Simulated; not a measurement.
## Point defects in Ge

The reference is an 8-atom supercell of Ge in the diamond structure (space group Fd-3m, No. 227; a = 5.762 Å) at its relaxed geometry.

One neutral defect a cell, atoms relaxed at fixed cell.

Computed with PBE, no spin-orbit coupling.

Candidates:
(a) Ni on a Ge site
(b) Ge vacancy
(c) Sn on a Ge site

For the base:

| Property | Value |
|---|---|
| Pressure | 0.0 GPa |

Order them by pressure, lowest first.

(a) Ni on a Ge site (-3.0 GPa), (b) Ge vacancy (-0.8 GPa), (c) Sn on a Ge site (3.9 GPa)

Other magnetic orders, which the real material may have, were not ruled out. In so small a cell the defect repeats every few ångströms: this is an ordered compound, not a dilute defect. Seeded moments were not kept for Ni on a Ge site. Spin-polarised in the final run: Ni on a Ge site; the other runs are not.
